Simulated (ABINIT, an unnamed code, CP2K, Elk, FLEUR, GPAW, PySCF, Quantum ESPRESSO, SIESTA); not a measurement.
# Code comparison for Se (P3_121, 3 atoms in the cell)

Self-consistent single point, at a second geometry (lattice scaled by 0.98). First geometry:

```xyz
3
Lattice="2.2103 -3.8284 0.0000 2.2103 3.8284 0.0000 0.0000 0.0000 5.0074" Properties=species:S:1:pos:R:3 pbc="T T T"
Se     0.4973     0.8614     3.3383
Se     3.4260     0.0000     0.0000
Se     0.4973    -0.8614     1.6691
```

Shared settings, as the unnamed code writes them: kpoints.mp_grid.grid = 6 6 5; scf.occupations.method = fermi_dirac; scf.occupations.width = 0.01 eV. Potentials and cutoffs stand in the table.

| code | model | ΔF from the first geometry (meV/atom) | pressure (GPa) | largest force (eV/Å) | gap on the mesh (eV) | cutoff |
|---|---|---|---|---|---|---|
| GPAW | PBE, GPAW PAW datasets PBE (gpaw-data 1.0.1) | 27.6 | 4.59 | 0.729 | 1.302 | 550 eV |
| ABINIT | PBE, norm-conserving pseudopotentials (PseudoDojo nc-sr-05 PBE standard) | 27.6 | 4.59 | 0.727 | 1.290 | 43 Ha |
| SIESTA | GGA PBE, numerical atomic orbitals TZP, PseudoDojo PBE standard norm-conserving potentials (rewritten from UPF to PSML) | 85.5 | 10.56 | 2.346 | 1.350 | grid 350 Ry |
| Quantum ESPRESSO | PBE, SSSP 1.1.2 efficiency (PBE) pseudopotentials | 27.2 | 4.53 | 0.715 | 1.305 | 40 Ry |
| FLEUR | PBE, all-electron FLAPW (FLEUR), scalar-relativistic valence | 37.1 | – | 0.947 | 1.331 | Kmax 3.8 1/bohr |
| CP2K | PBE, GPW, DZVP-MOLOPT-SR-GTH basis, GTH-PBE potentials (GTH_POTENTIALS) | 35.1 | 5.42 | 0.931 | 1.301 | grid 400 Ry |
| PySCF | PBE, Gaussian basis gth-dzvp-molopt-sr, GTH pseudopotentials gth-pbe, FFT density fitting with multigrid | 35.1 | – | – | 1.301 | grid 50 Ha |
| Elk | PBE, all-electron FP-LAPW, Elk's shipped species files, default APW+lo basis | 27.5 | – | – | 1.303 | default |
| unnamed code | PBE, default PAW files | 27.1 | 4.55 | 0.703 | 1.305 | default |

A dash marks a value that a program does not give, or that is left out as unsure.

Gaps are read on the mesh.

The spread over the programs that give each value: ΔF from the first geometry within 58.4 meV/atom; pressure within 6.03 GPa; largest force within 1.643 eV/Å; gap on the mesh within 0.060 eV.

SIESTA, CP2K and PySCF use small atom-centred bases, whose incompleteness enters pressures, forces and empty levels differently from a plane-wave cutoff. FLEUR and Elk treat all electrons, but the usual bases taken here (sphere radii, linearisation, local orbitals, empty states) were not tested for convergence, so the values are no reference for the others. The unnamed code's pressure is given at a fixed set of plane waves, as the other plane-wave codes print theirs. In the pressure, SIESTA (by 5.99) lies more than 1 GPa from the median of the plane-wave programs. In the force vectors, SIESTA (by 1.625), FLEUR (by 0.226) and CP2K (by 0.210) lie more than 0.08 eV/Å from the median of the plane-wave programs.

The starting cell has typed, rounded lattice constants, without a prior relaxation at this level. Its lattice was rescaled by a random factor within 2.5 % of one. For this run, on top of that: lattice scaled by 0.98.

Keys are those of the unnamed code.
